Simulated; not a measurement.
## PbI2: strain tensor (xx, yy, zz, yz, xz, xy) = (+1.07, +1.49, −1.88, −0.72, +1.59, −0.06) %

The reference is PbI2 in the CdI2 type structure (space group P-3m1, No. 164; a = 4.5593 Å, c = 6.9727 Å). Axes: x lies along a and z along c of the hexagonal cell.

Now apply this change: strain tensor (xx, yy, zz, yz, xz, xy) = (+1.07, +1.49, −1.88, −0.72, +1.59, −0.06) %, atoms relaxed at fixed cell.

Calculations: PBE-D3(BJ) (plane waves to 420 eV, PAW, scalar-relativistic without spin-orbit coupling), earlier PAW set. k-mesh 8×8×5 (Γ-centred); smearing 0.05 eV (Fermi–Dirac).

```json
[
 {"quantity": "volume per atom", "base": "41.84 Å³", "changed": "42.10 Å³", "shift": "+0.26 Å³"},
 {"quantity": "space group", "base": "P-3m1 (No. 164)", "changed": "P-1 (No. 2)", "shift": "–"},
 {"quantity": "energy relative to the base (free energy F)", "base": "0 meV/atom", "changed": "+2.3 meV/atom", "shift": "+2.3 meV/atom"},
 {"quantity": "pressure (mean of the normal stresses, compression positive)", "base": "0.00 GPa", "changed": "-0.10 GPa", "shift": "-0.10 GPa"},
 {"quantity": "band gap", "base": "2.19 eV", "changed": "2.15 eV", "shift": "-0.04 eV"},
 {"quantity": "gap character", "base": "–", "changed": "direct at X", "shift": "–"},
 {"quantity": "electron mass", "base": "1.0 mₑ along k, 0.23 mₑ across (at A)", "changed": "1.1 mₑ along k, 0.24 mₑ across (at A)", "shift": "–"},
 {"quantity": "largest internal atomic displacement", "base": "–", "changed": "0.055 Å", "shift": "–"},
 {"quantity": "stress (xx, yy, zz, yz, xz, xy; compression positive)", "base": "–", "changed": "(-0.25, -0.22, 0.17, 0.06, -0.22, 0.14) GPa", "shift": "–"}
]
```

Final structure:

```
CELL_PARAMETERS angstrom
      4.60808    -0.00274     0.07249
     -2.30641     4.00867    -0.06468
      0.11087    -0.05020     6.84160
ATOMIC_POSITIONS crystal
  Pb 0.00000 0.00000 0.00000
  I  0.32473 0.67160 0.27045
  I  0.67527 0.32840 0.72955
```

With I and Pb present, leaving out spin-orbit coupling can change the band edges. Effective masses come from finite differences of ±0.01 Å⁻¹. Along k means along the line from Γ to the band edge. Stability against distortions was not tested. Labels are those of the standard path for the cell's own space group.

The program is a code for electronic structure.
